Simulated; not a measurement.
CH3 on the 1x1 (111) surface of fcc Rh, one in a 2x2 cell: adsorption energies (eV for each) against CH4(g) − ½ H2(g) (plane waves, PAW). Structures relaxed with PBE; the other functionals are single points on them, with slab and gas at the same level. No dispersion, zero-point or thermal terms. Rows are starts at which the adsorbate stayed.

Model: 20-atom slab, 6.5 Å thick at the start under the adsorbate (thin: gaps and levels are the slab's own), 6x6x1 mesh, Fermi-Dirac 0.1 eV, dipole correction, 8 atoms held, the rest relaxed; each run with such symmetry as its start has; spin only in the top-site runs, the other sites without it, no spin-orbit, no U, no dispersion correction.

| site | PBE | RPBE | r2SCAN |
|---|---|---|---|
| top Rh | 0.68 | 0.84 | – |
| hollow Rh-Rh-Rh over Rh at depth 2.2 Å | 0.69 | 1.02 | 0.52 |
| hollow Rh-Rh-Rh over Rh at depth 4.4 Å | 0.66 | 0.99 | 0.47 |
| bridge Rh-Rh (span 2.7 Å) | 0.74 | 1.00 | 0.57 |

RPBE moves the energies by 0.27 eV on average against PBE and puts 'top Rh' lowest, where PBE prefers 'hollow Rh-Rh-Rh over Rh at depth 4.4 Å'. r2SCAN moves the energies of the hollow and bridge sites by -0.18 eV on average against PBE and puts 'hollow Rh-Rh-Rh over Rh at depth 4.4 Å' lowest among these three, as PBE does. Its top-site value is left out: with spin allowed, r2SCAN gave the Rh atoms of the bottom layer moments of about 0.5 μB, so that energy can't be compared with those of the sites run without spin.

The program is a code for electronic structure.
